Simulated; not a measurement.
# Cubic perovskite RbCdF3

Calculation: revPBE (PAW).

Settings: plane-wave cutoff 520 eV, scalar-relativistic PAW data made under PBE.

Cell: relaxed at this level.

| Quantity | Result |
|---|---|
| volume per atom | 19.02 Å³/atom |
| equilibrium lattice constant a | 4.565 Å |

Note: the relaxation could not lower the start's symmetry, so the cell can be a saddle point above a distorted one.

Static lattice: no zero-point or thermal effects.

It cost very roughly 80 core-seconds of CPU time.

The program is a code for electronic structure.
